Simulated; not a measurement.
**GaSe (1×1) on SnS2 (1×1), started at parallel, no shift (SnS2 octahedral (1T); facing atoms over hollows or bridges; layers strained to one cell)**

Methods: PBE+D3(BJ) (plane waves to 420 eV, PAW); PBE (plane waves to 420 eV, PAW); r2SCAN (plane waves to 500 eV, PAW); PBE+D3(BJ) with spin-orbit coupling (plane waves to 420 eV, PAW); HSE06 (plane waves to 420 eV, PAW). Geometries and values that name no level are of the first. Values not marked SOC have no spin–orbit coupling. Its k-point mesh 9×9×1, Fermi–Dirac width 0.01 eV. HSE06 ran on meshes of its own (9×9×1); its edges and gaps are taken over the mesh and over extra points off it, mostly where PBE has its edges. A dipole correction is on.

The gap between facing atomic planes comes out as 3.02 Å and the step of the vacuum level across the stack (top less bottom) comes out as -0.13 eV. The in-plane strain of GaSe against the same sheet relaxed alone is -2.8 %, the interaction energy of the frozen layers is -19.8 meV/Å² and the interaction energy without the D3 term at this geometry is +4.2 meV/Å². The interaction energy at r2SCAN, without a dispersion term, at this geometry is -1.4 meV/Å², the r2SCAN gap over the mesh and listed points off it is 1.04 eV and the spacing and interaction energy when relaxed at plain PBE (a flat surface, so the spacing is loose) is 4.2 Å and -0.6 meV/Å². The PBE gap over the mesh and listed points off it is 0.79 eV, indirect (lowest direct gap 1.76 eV). The valence and conduction edges under the vacuum level of the lower face comes out as 5.98 and 5.19 eV and the HSE06 gap at the same geometry is 1.49 eV. The PBE+SOC gap at the same geometry is 0.72 eV and the valence and conduction offsets, upper less lower, from the shift of the potential inside the sheets comes out as +0.73 and +1.66 eV. The pair of offsets from the separate layers' vacuum levels is +0.87 and +1.80 eV and the alignment comes out as type II (staggered).

```xyz
7
Lattice="3.6643 0.0000 0.0000 -1.8321 3.1734 0.0000 0.0000 0.0000 28.8600" Properties=species:S:1:pos:R:3 pbc="T T T"
S      1.8321     1.0578     9.0123
Sn     0.0000     0.0000    10.4952
S      0.0000     2.1156    11.9779
Se     1.8321     1.0578    15.0011
Ga     0.0000     2.1156    16.2281
Ga     0.0000     2.1156    18.6679
Se     1.8321     1.0578    19.8975
```
